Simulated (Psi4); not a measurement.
Psi4 1.11, PBE0/def2-svp, scf_type pk: Nb(F)5 ([F][Nb]([F])([F])([F])[F]), 6 atoms. The geometry is a generated start, not checked to be a minimum at this level.

```
Item                                                Result
-------------------------  -------------------------------
task                                                energy
method                                                pbe0
basis                                             def2-svp
memory                                                7 GB
e_convergence                                        1e-08
d_convergence                                        1e-07
guess                       auto, which took SAD (default)
diis_max_vecs                                 10 (default)
scf_initial_accelerator                    adiis (default)
dft_radial_points                             75 (default)
dft_spherical_points                         302 (default)
effective core potentials  those of the basis set, past Kr
basis functions                                        101
grid points                                         131195
```

```xyz
6

Nb     0.0009     0.0001     0.0004
F      1.4840    -0.9038    -0.5345
F     -0.3476     0.2109     1.7713
F     -1.1385     0.6900    -1.2365
F     -0.9283    -1.5235     0.0034
F      0.9295     1.5261    -0.0041
```
Charge 0, spin multiplicity 1.

The reference run uses exact four-centre integrals (scf_type = pk). Single runs; times are not shown.

Settings tried, all else as in the reference:
- scf_type = dfdirj+snlink
- scf_type = cd, cholesky_tolerance = 1e-05
- scf_type = dfdirj+cosx
- scf_type = mem_df
- scf_type = dfdirj+cosx, cosx_radial_points_final = 50, cosx_spherical_points_final = 194
- scf_type = dfdirj+link
- scf_type = dfdirj+cosx, cosx_radial_points_final = 75, cosx_spherical_points_final = 302
- scf_type = cd, cholesky_tolerance = 1e-06
- scf_type = cd, cholesky_tolerance = 0.0001 (default)
- scf_type = cd, cholesky_tolerance = 0.01
- scf_type = cd, cholesky_tolerance = 0.001
- scf_type = dfdirj+cosx, cosx_radial_points_final = 25, cosx_spherical_points_final = 50

Q: Which of these stay within 0.10 meV/atom in energy of the reference run?

A: Within it: scf_type = mem_df. Outside: scf_type = cd, cholesky_tolerance = 1e-06; scf_type = dfdirj+cosx, cosx_radial_points_final = 50, cosx_spherical_points_final = 194; scf_type = dfdirj+snlink; scf_type = dfdirj+link; scf_type = dfdirj+cosx, cosx_radial_points_final = 75, cosx_spherical_points_final = 302; scf_type = cd, cholesky_tolerance = 1e-05; scf_type = dfdirj+cosx; scf_type = cd, cholesky_tolerance = 0.01; scf_type = cd, cholesky_tolerance = 0.0001 (default); scf_type = cd, cholesky_tolerance = 0.001; scf_type = dfdirj+cosx, cosx_radial_points_final = 25, cosx_spherical_points_final = 50.

| setting | energy against the reference |
|---|---|
| scf_type = mem_df | +0.035 meV/atom |
| scf_type = cd, cholesky_tolerance = 1e-06 | −0.15 meV/atom |
| scf_type = dfdirj+cosx, cosx_radial_points_final = 50, cosx_spherical_points_final = 194 | −0.47 meV/atom |
| scf_type = dfdirj+snlink | −0.55 meV/atom |
| scf_type = dfdirj+link | −0.56 meV/atom |
| scf_type = dfdirj+cosx, cosx_radial_points_final = 75, cosx_spherical_points_final = 302 | −0.58 meV/atom |
| scf_type = cd, cholesky_tolerance = 1e-05 | −1.2 meV/atom |
| scf_type = dfdirj+cosx | −2.0 meV/atom |
| scf_type = cd, cholesky_tolerance = 0.01 | −2.1 meV/atom |
| scf_type = cd, cholesky_tolerance = 0.0001 (default) | −4.0 meV/atom |
| scf_type = cd, cholesky_tolerance = 0.001 | −5.3 meV/atom |
| scf_type = dfdirj+cosx, cosx_radial_points_final = 25, cosx_spherical_points_final = 50 | +6.7 meV/atom |

Total energies are compared; such shifts often cancel in part in energy differences. The DFDIRJ builders fit J, which adds its shift to that of exchange. Psi4 runs the final COSX grid once, on the density of the start grid. No test of the SCF solution's stability was run. Also tried and not ranked: scf_type = direct (same energy as a listed run). The tolerance is a choice made for this comparison.
